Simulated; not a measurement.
Consider the following.

```xyz
8
Lattice="-2.7296 2.7093 5.2698 2.7296 -2.7093 5.2698 2.7296 2.7093 -5.2698" Properties=species:S:1:pos:R:3 pbc="T T T"
Zn     0.0000     0.0000     0.0017
Zn     0.0000     2.7093     2.6332
Si     0.0000     0.0000     5.2687
Si     2.7296     0.0000     2.6361
P      1.2668     1.3546     6.5873
P      1.3648    -1.2607     3.9524
P      1.4627     1.3546     1.3175
P      1.3648     3.9700    -1.3175
```

No spin polarisation.

The values are results of PBE (PAW, scalar-relativistic without spin-orbit coupling), not measurements. k-mesh 9×9×9 (Γ-centred); smearing 0.05 eV (Fermi–Dirac).

**Question.** Predict the valence-band top at Γ (three highest levels, from the VBM).

**Answer.** 0.00, -0.12, -0.17 eV.

**Question.** Predict the space group.

**Answer.** I2_12_12_1 (No. 24).

**Question.** Predict the hole mass.

**Answer.** 0.16 mₑ along z, 0.40 mₑ across (at Γ).

The levels and masses belong to the bands next to the band gap. The cells carry an imposed strain or load. Masses are band curvatures over ±0.01 Å⁻¹ around the edge. Whether these cells are dynamically stable was not tested. The cell was made from ZnSiP₂ in the chalcopyrite structure (space group I-42d, No. 122) by this change: uniaxial strain ε_xx = +0.75 %.
